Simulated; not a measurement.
The structure below was relaxed with DFT with r2SCAN, PAW potentials and a 500 eV plane-wave cutoff, no SOC, at pressure −2 GPa.

```
CELL_PARAMETERS angstrom
      0.00000     3.09416     3.09416
      3.09416     0.00000     3.09416
      3.09416     3.09416     0.00000
ATOMIC_POSITIONS crystal
  As 0.25000 0.25000 0.25000
  In 0.00000 0.00000 0.00000
```

Question: Find the space group and the Wyckoff positions.

Answer: Space group F-43m (No. 216); a = 6.188 Å, b = 6.188 Å, c = 6.188 Å, α = 90.00°, β = 90.00°, γ = 90.00°

```csv
atom,site,symmetry,x,y,z
As,4c,-43m,0.2500,0.2500,0.2500
In,4a,-43m,0.0000,0.0000,0.0000
```

Question: Describe the coordination.

Answer: The crystal has 8 atoms in its conventional cell. Lattice parameters: a = 6.1883 Å, b = 6.1883 Å, c = 6.1883 Å, α = 90.00°, β = 90.00°, γ = 90.00°. As sees 4 In at 2.680 Å (tetrahedral). In is coordinated by 4 As at 2.680 Å (tetrahedral). (Neighbours: up to the widest gap in distance over summed covalent radii, below 1.35, at either atom; cation-cation and far metal-metal contacts left out.)

The mesh was chosen for an insulator and is coarse for the gapless state that r2SCAN gives here. Load acts through the strain it causes; cell and atoms are relaxed under it. No phonon test of stability was made. The final runs are not spin-polarised. The cell was made from InAs in the zinc blende structure (space group F-43m, No. 216) by this change: pressure −2 GPa.
